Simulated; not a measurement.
**ZnF2: energy against strain**

ZnF2 (rutile, P4_2/mnm, 11.603 Å³/atom at rest, c along z) under a strain ε along a (axis x), the other axes held. PBEsol in a plane-wave DFT program (PAW, default set), 420 eV, 7×7×11 Γ-centred mesh, Fermi-Dirac smearing 0.05 eV; ions are relaxed within the symmetry of each cell.

Here s stands for strain and y for E less E0.

```
strain (%)  E less E0 (meV/atom)
----------  --------------------
-1.20                       0.65
-0.60                       0.15
0.00                        0.00
0.60                        0.15
1.20                        0.62
3.00                           ?
```

The 5 complete rows are fitted with a parabola, y against s. Least squares gives y = -0.006 - 0.0100·s + 0.4444·s². Residuals (row less fit): 0.004, -0.010, 0.006, 0.002, -0.002; standard error 0.009 (degrees of freedom: 2). Twice the quadratic coefficient over the volume, 2 × 0.4444 meV × 10⁴ × 0.1602 / 11.603 Å³, is the elastic constant C11 = 123 ± 1.8 GPa.

### Question
What does the fit predict for y at s = 3.00, and how far is the calculated value from it?

### Answer
y = -0.006 - 0.0100 × 3.0 + 0.4444 × 3.0² = 3.964 meV/atom. The calculation gives 3.90 meV/atom, 0.064 meV/atom below the prediction (1.6 % of the range of y in the table). The row lies outside the fitted rows, so this is an extrapolation. From the scatter of the fitted rows alone, a prediction at this place has a standard error of 0.058 meV/atom, so the miss is 1.1 times that.

A miss of this size doesn't by itself show a departure from the parabola. Rows are the converged runs of the series near zero and its far end; series whose fitted rows scatter by over a few per cent of the range, as at a crossing or softening among them, aren't shown in this form. Most that stay on the fit to the last digits aren't either.
